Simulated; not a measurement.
Consider the formation energy of Ag2O (Pn-3m) from the elements. Reaction: 2 Ag (fcc) + 1/2 O2 (gas) → Ag2O (Pn-3m). The sign is products less reactants. The value is per atom of the solid.

Ag2O (Pn-3m), 6 atoms in the cell; metallic (partly filled levels) with PBE, k-point mesh 8×8×8 on the run's own vectors.
```cif
data_Ag4O2
_chemical_formula_sum 'Ag4 O2'
_space_group_name_H-M_alt 'Pn-3m :1'
_space_group_IT_number 224
_space_group_name_Hall 'P 4n 2 3 -1n'
_cell_length_a 4.81214
_cell_length_b 4.81214
_cell_length_c 4.81214
_cell_angle_alpha 90.000
_cell_angle_beta 90.000
_cell_angle_gamma 90.000
loop_
_atom_site_label
_atom_site_type_symbol
_atom_site_symmetry_multiplicity
_atom_site_Wyckoff_symbol
_atom_site_fract_x
_atom_site_fract_y
_atom_site_fract_z
_atom_site_occupancy
Ag1 Ag 4 c 0.75000 0.75000 0.75000 1
O1 O 2 a 0.00000 0.00000 0.00000 1
```

Ag (fcc, Fm-3m), 1 atom in the cell, k-point mesh 26×26×26 on the run's own vectors. Conventional cell: a = b = c = 4.1476 Å, α = β = γ = 90.00°.

An isolated O2 molecule (triplet) in a box of 11 × 11 × 13 Å.

Plane-wave PAW calculations with the program, its default PAW set, cutoff 420 eV. The structures are at rest with PBE; other levels are single points on them. HSE06 runs on coarser k-point meshes, mended by the PBE difference between the two meshes. Some cells are metallic or hold partly filled levels, where a hybrid on a coarse mesh is less sure. Neutral cells; Fermi-Dirac smearing of at most 0.10 eV in the solids, energies taken to zero width. The lattices are those relaxed with PBE, so at other levels the solids can be strained, which adds to the spread. A dispersion term (D3(BJ), or D4 for r2SCAN) was computed beside these levels and is taken off wherever the name lacks it. Static lattices, no vibrational contributions. No structure search was made; lower ones may exist. The state moves with the level: Ag2O (Pn-3m) is free of partly filled levels with HSE06+D3(BJ) but metallic or partly filled with PBE.

Question: Give the value at the level PBE.

Answer: -0.09 eV/atom, for 2 Ag (fcc) + 1/2 O2 (gas) → Ag2O (Pn-3m).

Question: How does the value move with the functional?

Answer: 
| Functional | value (eV/atom) | less PBE |
|---|---|---|
| PBE+D3(BJ) | -0.02 | 0.07 |
| HSE06+D3(BJ) | 0.04 | 0.13 |

The levels span 0.13 eV/atom, from PBE (-0.09) to HSE06+D3(BJ) (0.04). They disagree on the sign.
